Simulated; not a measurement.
Step by step: reaction energy

Subject: the reaction energy. Reaction: 3/5 Cu(BN)8 (Cm) + Cu (fcc) → 8/5 Cu(BN)3 (Amm2). Negative: the products are lower in energy.

Cu(BN)3 (Amm2), 14 atoms in the cell; this is a structure built by hand that this text hasn't matched to a measured one; metallic (partly filled levels) with PBE; spin state with PBE: run without spin. Conventional cell: a = 9.6194 Å, b = 7.5345 Å, c = 4.3506 Å, α = β = γ = 90.00°.

Cu(BN)8 (Cm), 17 atoms in the cell; this is a structure built by hand that this text hasn't matched to a measured one; metallic (partly filled levels) with PBE; spin state with PBE: run without spin. Conventional cell: a = 8.7025 Å, b = 5.0244 Å, c = 7.8263 Å, α = γ = 90.00°, β = 90.10°.

Setting: static, neutral cells (PAW) whose structures rest at the PBE+D3(BJ) level. The program runs with its default PAW set. Other levels take these structures. The lattices are those relaxed with PBE+D3(BJ), so at other levels the solids can be strained, which adds to the spread. Larger cells are relaxed on a coarser mesh till forces fall under 0.03 eV/Å, which some starts already meet. No Hubbard U is applied.

Total energies of the cells in eV, at zero smearing width. They compare only within one column; the weights balance every element.

| cell | atoms | weight | PBE+D3(BJ) | LDA |
|---|---|---|---|---|
| Cu(BN)3 (Amm2) | 14 | +4/3 | -16501.06453 | -16262.92557 |
| Cu(BN)8 (Cm) | 17 | −1 | -10963.60934 | -10762.93051 |
| Cu (fcc) | 1 | −5/3 | -6625.76761 | -6555.71271 |

PBE+D3(BJ): 4/3 × (-16501.06453) − (-10963.60934) − 5/3 × (-6625.76761) = 5.136 eV; dividing by 1.6667 gives 3.08 eV.

LDA: 4/3 × (-16262.92557) − (-10762.93051) − 5/3 × (-6555.71271) = 5.218 eV; dividing by 1.6667 gives 3.13 eV.

What follows from the PBE+D3(BJ) value: Per mole of the reaction as written, 3.082 eV × 96.485 = 297.4 kJ.
